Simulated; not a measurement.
Consider a (001) superlattice of 7 double layers of CdTe and 11 of HgTe (both in the zinc blende type), in-plane lattice that of InSb; the cell holds Cd7Te18Hg11.

Computed with PBE (plane waves to 420 eV, PAW). Scalar-relativistic, without spin–orbit coupling; with elements this heavy it can move edges by tenths of an eV. Its k-point mesh 7×7×1, Fermi–Dirac width 0.01 eV.

### Question
Predict its period and gap.

### Answer
The period is 59.64 Å, the in-plane lattice vector is 4.696 Å and the strain of bulk CdTe held on this lattice, in plane and along the normal is +0.37 %, then -0.44 %. The PBE gap of the superlattice over the mesh and listed points off it is under 0.05 eV.
